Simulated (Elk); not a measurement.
A self-consistent single point of a (100) slab of Au (cut from a parent of space group no. 225; 4 atoms in the cell) with Elk.

Method of the run: PBE, spin-orbit coupling in second variation, all-electron FP-LAPW, Elk's shipped species files, default APW+lo basis (Elk 10.2.4).

```
Au
1.0
    2.96901     0.00000     0.00000
   -2.96901     2.96901     0.00000
    0.00000     0.00000    22.25690
Au
4
Direct
  0.00000   0.00000   0.45315
  0.00000   0.50000   0.35944
  0.00000   0.00000   0.64056
  0.00000   0.50000   0.54685
```

Reference input (self-consistent single point, DFT, PBE, all-electron FP-LAPW, Elk's shipped species files, default APW+lo basis): xctype = 20; stype = 0; swidth = 0.00499791 Ha; ngridk = 10 10 1; rmtscf = 0.94; maxscl = 100. This run's input differs from it in these lines:

```diff
@@ -6,4 +6,13 @@
 
+spinorb
+  .true.
+
 rmtscf
   0.94
+
+lmaxi
+  3
+
+nempty
+  10
```

The program printed (abridged):

```
│ Self-consistent loop started │
│ Loop number : 1 │
 total energy                :     -76094.9280110
 total moment                :  -0.1007545081E-18  0.2571741881E-19 -0.1668802544E-21
│ Loop number : 2 │
 total energy                :     -76100.5145342
 total moment                :  -0.5893171126E-19 -0.3165876857E-19  0.4190898034E-21
RMS change in Kohn-Sham potential (target) :   0.2389029670     (  0.1000000000E-05)
Absolute change in total energy (target)   :    5.586523227     (  0.1000000000E-03)
│ Loop number : 3 │
 total energy                :     -76096.0486852
   [... lines left out ...]
 total energy                :     -76192.1711789
 total moment                :  -0.3245131191E-21  0.1126006296E-18 -0.3236029059E-21
RMS change in Kohn-Sham potential (target) :   0.6464461809E-07 (  0.1000000000E-05)
Absolute change in total energy (target)   :   0.1327913342E-03 (  0.1000000000E-03)
│ Loop number : 19 │
 total energy                :     -76192.1712129
 total moment                :  -0.2124598036E-19 -0.3951281431E-20  0.1183384414E-20
RMS change in Kohn-Sham potential (target) :   0.2482063568E-07 (  0.1000000000E-05)
Absolute change in total energy (target)   :   0.7487979019E-06 (  0.1000000000E-03)
Convergence targets achieved

│ Loop number : 20 │

Energies :
 Fermi                       :    -0.248437959697E-01
 xc effective B-field        :    -0.227671059748E-07
 external B-field            :      0.00000000000
 total energy                :     -76192.1712262
 (external B-field energy excluded from total)

Density of states at Fermi energy :    42.90191663
 (states/Hartree/unit cell)

Estimated indirect band gap :   0.3636342836E-02
 from k-point     24 to k-point      7
Estimated direct band gap   :   0.1518112658E-01
 at k-point     29

Charges :
 core                        :    192.0000000
 valence                     :    124.0000000
 interstitial                :    5.343997911
 muffin-tins (core leakage)
  species :    1 (Au)
   atom    1                 :    77.70301152     (  0.2418052229E-03)
   [... lines left out ...]
   atom    3                 :  -0.1484163820E-20 -0.3630045384E-20  0.2220801230E-21
   atom    4                 :   0.1483822275E-19 -0.4230725591E-20 -0.3313704066E-21
 total in muffin-tins        :   0.2670811786E-19 -0.1572154195E-19 -0.2185805672E-21
 total moment                :   0.2655576861E-19 -0.1590203282E-19 -0.3976514101E-21

│ Self-consistent loop stopped │
```

The run converged in 20 iterations. The count includes the last loop, which Elk runs after its targets are met. 

The starting cell comes from a database of computed structures (which also holds hypothetical and non-ambient phases and stackings), without a prior relaxation at this level. The slab is cut from that crystal, and its faces are unrelaxed. Its lattice was rescaled in the plane by a random factor within 2.5 % of one. Values depend on the basis (sphere radii, cutoffs, local orbitals), which need not be converged. The log's line on a gap gives a spacing of levels on this mesh, which the program prints for metals too.

Cost on one core of a shared machine: roughly 4 min.
